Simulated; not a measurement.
Consider LiCl in the rock salt structure (space group Fm-3m, No. 225; a = 5.1504 Å). Axes: x, y, z lie along the cube axes.

Level of theory: plane-wave PAW DFT at the PBE level (unnamed code 420 eV), no SOC.

Before the change:

The valley order is Γ 6.26 eV; L along ⟨111⟩ 6.73 eV and the electron mass is 0.47 mₑ (at Γ). The shortest interatomic distance is 2.575 Å.

Modification: tensor shear ε_xy = +0.57 % (engineering shear γ = 0.0114), atoms relaxed at fixed cell.

### Question
Predict the new valley order, stress, electron mass and shortest interatomic distance.

### Answer
The valley order (the lowest conduction-band minima on the path, energy above the VBM, named in the base's zone) becomes Γ 6.22 eV; L along [1-11] 6.67 eV; L along [111] 6.72 eV (base: Γ 6.26 eV; L along ⟨111⟩ 6.73 eV); the stress (xx, yy, zz, yz, xz, xy; compression positive) is (0.00, 0.00, 0.00, 0.00, 0.00, -0.28) GPa; the electron mass is still 0.47 mₑ (at Γ); the shortest interatomic distance is still 2.575 Å.

The levels and masses belong to the bands next to the band gap. The cells carry an imposed strain or load. Masses are band curvatures over ±0.01 Å⁻¹ around the edge. No phonon test of stability was made.
